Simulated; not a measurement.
## L1₂ (Cu3Au-type) Cu₃Au

These are r²SCAN+SOC (plane waves, PAW) values and carry that method's errors.

Settings: plane-wave cutoff 560 eV, 14×14×14 k mesh, Fermi–Dirac smearing 0.05 eV, PAW data made under PBE.

Cell (relaxed at this level):

Space group Pm-3m (No. 221); a = b = c = 3.730 Å, α = β = γ = 90.00°

```tsv
atom	site	symmetry	x	y	z
Cu	3c	4/mm.m	0.0000	0.5000	0.5000
Au	1a	m-3m	0.0000	0.0000	0.0000
```

```json
{
 "bulk_modulus": "163 GPa",
 "band_gap": "none",
 "pressure derivative B′ of the bulk modulus": "5.3"
}
```

Static lattice: no zero-point or thermal effects.

Computing time: roughly 90 core-minutes.
